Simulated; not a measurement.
Input:

```
CELL_PARAMETERS angstrom
      4.03798     0.00000     0.00000
      2.01899     3.49700     0.00000
      2.01899    -1.16567     3.12339
ATOMIC_POSITIONS crystal
  P  0.49522 0.25239 0.75718
  Al 0.00478 0.99761 0.99282
```

No spin polarisation.

Method: PBE (PAW, no spin-orbit coupling), earlier PAW set. Settings: 10×10×10 k-points, 0.05 eV Fermi–Dirac smearing.

Question: Predict the band gap, pressure and gap character.

Answer: 
- Band gap = 1.43 eV
- Pressure (mean of the normal stresses, compression positive) = -4.01 GPa
- Gap character = indirect, Γ → F

The cells carry an imposed strain or load. Stability against distortions was not tested. The cell was made from AlP in the zinc blende structure (space group F-43m, No. 216) by this change: biaxial strain +3.69 %, plane normal [111], relaxed out of plane.
